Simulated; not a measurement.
Results of PBE0 (PAW) for rock-salt ZnSe (model structure).

Numerical settings: plane-wave cutoff 500 eV, 8×8×8 k mesh, Fermi–Dirac smearing 0.05 eV, scalar-relativistic PAW data made under PBE.

Cell (relaxed with r²SCAN):

```
CELL_PARAMETERS angstrom
      0.00000     2.65816     2.65816
      2.65816     0.00000     2.65816
      2.65816     2.65816     0.00000
ATOMIC_POSITIONS crystal
  Zn 0.00000 0.00000 0.00000
  Se 0.50000 0.50000 0.50000
```

Task: What does this level give for the band gap?

Result: 
* **band gap**: 0.34 eV (on the SCF k mesh)

Note: exact exchange on metals is sensitive to the k mesh and can open a false gap; the relaxation could raise the start's symmetry but not lower it, so the cell can be a saddle point; cell and atoms aren't relaxed at this level (pressure 0.6 GPa).

Spin–orbit coupling is not included.

Computed values are for the static lattice.

Computing time: about 3 core-minutes (a rough figure).

A model structure was made by putting elements into a prototype or built by hand; it is no filed structure, need not be a known phase, and can be a saddle point held by its symmetry.
